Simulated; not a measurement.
CdS with two functionals, Cd → Zn

Base system: CdS in the wurtzite structure (space group P6_3mc, No. 186; a = 4.197 Å, c = 6.830 Å).

(Cell as relaxed with PBE.)

Levels (PAW, earlier PAW set): PBE (420 eV, spin-orbit coupling left out); PBEsol (420 eV, no SOC).

Each level relaxes its own structure.

```tsv
base	PBE	PBEsol
volume per atom	26.04 Å³	24.71 Å³
lattice parameter a	4.197 Å	4.124 Å
band gap	1.11 eV	1.09 eV
```

Modification: Zn takes the place of Cd on all its sites; the structure is relaxed again.

```tsv
quantity	PBE	PBEsol
band gap	2.08 eV	…
shift of the gap caused by the change	+0.96 eV	…
lattice parameter a	3.845 Å	…
```

Given the PBE results, estimate those of PBEsol.


- band gap, PBEsol: 2.15 eV
- shift of the gap caused by the change, PBEsol: +1.06 eV
- lattice parameter a, PBEsol: 3.782 Å

PBE's band gap lies 0.07 eV below PBEsol's; PBE's shift of the gap caused by the change lies 0.094 eV below PBEsol's; PBE's lattice parameter a lies 0.063 Å above PBEsol's (1.7 %). Neither level is exact; PBEsol is the comparison here, not a measurement.

No phonon test of stability was made.
